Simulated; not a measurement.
Consider BN in the zinc blende structure (space group F-43m, No. 216).

```
BN
1.0
    0.00000     1.79027     1.79027
    1.79027     0.00000     1.79027
    1.79027     1.79027     0.00000
B N
1 1
Direct
  0.00000   0.00000   0.00000
  0.25000   0.25000   0.25000
```

Method: LDA (PAW, no spin-orbit coupling).

Base values:

- Smallest direct gap = 8.83 eV
- Width of the top valence band = 6.77 eV

Perturbation: every lattice vector is stretched by 3.00 %, atoms relaxed at fixed cell.

### Question
What happens to the smallest direct gap?

### Answer
The smallest direct gap falls by 0.42 eV to 8.41 eV.

### Question
What does the calculation give for the energy relative to the base after the change?

### Answer
The energy goes up by 54 meV/atom.

### Question
What is the mean deformation potential ΔEg/Δln V of the fundamental gap, which is indirect (Γ to X), over this stretch?

### Answer
The mean deformation potential ΔEg/Δln V of the indirect gap comes out as -1.2 eV.

### Question
How does this affect the width of the top valence band?

### Answer
The width of the top valence band shrinks by 0.615 eV to 6.15 eV.

The cells carry an imposed strain or load. No phonon test of stability was made.
